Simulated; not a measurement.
**H on the 1x1 (110) surface of zinc-blende GaAs (cut with top plane As + Ga), one in a 1x1 cell, started at the site 'hollow As'**

Host crystal: zinc-blende GaAs, with a band gap (PBE, scalar-relativistic without spin-orbit coupling).

The numbers are results of PBE (plane waves to 420 eV, PAW), not measurements.

Set-up: 11 atoms, 8.6 Å thick at the start under the adsorbate (thin: gaps and levels are the slab's own); mesh 6x4x1; 0.01 eV smearing; dipole correction on; 4 atoms held, the rest relaxed; start symmetry kept, larger cells not searched; spin-polarised, no spin-orbit, no U, no dispersion correction. The starting moment vanished. At the end it is bonded to As. In PBE this state lies 0.44 eV over the lowest of the starts that converged ('hollow As-As-Ga-Ga').

The energy of the end state, in which the adsorbate rearranged the host, against ½ H2(g) is 1.04 eV. The slab is metallic: with an odd number of electrons and no moment, a band stays partly filled. The 0.10 eV between filled and empty levels on the 6x4x1 mesh comes from the coarse mesh and is no true gap. The highest filled level below the top vacuum level comes out as 4.40 eV, the change of the step from the bottom to the top vacuum level, against the clean slab comes out as -0.13 eV and the energy released by relaxation is 0.73 eV. The height of the binding atom over the mean of the host atoms within 0.3 Å of the top one comes out as -0.129 Å and the magnetic moment of the cell is 0.00 μB. The largest move of a host atom comes out as 0.94 Å, the caution is the host itself rearranges in this cell, so the energy holds part of a reconstruction and the cost is around 17 core-minutes (rough).

A negative adsorption energy means that the adsorbate is more stable on the surface than in its reference.
